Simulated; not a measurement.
YOBr (P4/nmm, No. 129, 6 atoms in the cell; start mp-768906), treated with PBE0 (plane waves, PAW).

Numerical settings: plane-wave cutoff 460 eV, 6×6×4 k mesh (along the axes of the cell as run), Fermi–Dirac smearing 0.01 eV, scalar-relativistic PAW data made under PBE.

Cell (relaxed with PBE-D3(BJ)):

```cif
data_Br2O2Y2
_chemical_formula_sum 'Y2 Br2 O2'
_space_group_name_H-M_alt 'P 1'
_space_group_IT_number 1
_cell_length_a 3.83210
_cell_length_b 3.83210
_cell_length_c 8.19453
_cell_angle_alpha 90.000
_cell_angle_beta 90.000
_cell_angle_gamma 90.000
loop_
_space_group_symop_operation_xyz
  'x, y, z'
loop_
_atom_site_label
_atom_site_type_symbol
_atom_site_fract_x
_atom_site_fract_y
_atom_site_fract_z
_atom_site_occupancy
Y1 Y 0.00000 0.50000 0.13809 1
Y2 Y 0.50000 0.00000 0.86191 1
Br1 Br 0.00000 0.50000 0.66252 1
Br2 Br 0.50000 0.00000 0.33748 1
O1 O 0.00000 0.00000 0.00000 1
O2 O 0.50000 0.50000 0.00000 1
```

### Question
Give the computed band gap.

### Answer

- band gap = 6.36 eV (on the SCF k mesh)

Note: cell and atoms aren't relaxed at this level (largest force component 0.31 eV/Å, pressure 0.2 GPa).

Spin–orbit coupling is not included.

The computed numbers hold no vibrational or temperature effects.

The result took about 10 core-minutes (a rough figure).

A start named mp-… is a Materials Project structure, which need not be a measured phase.

The program is a code for electronic structure.
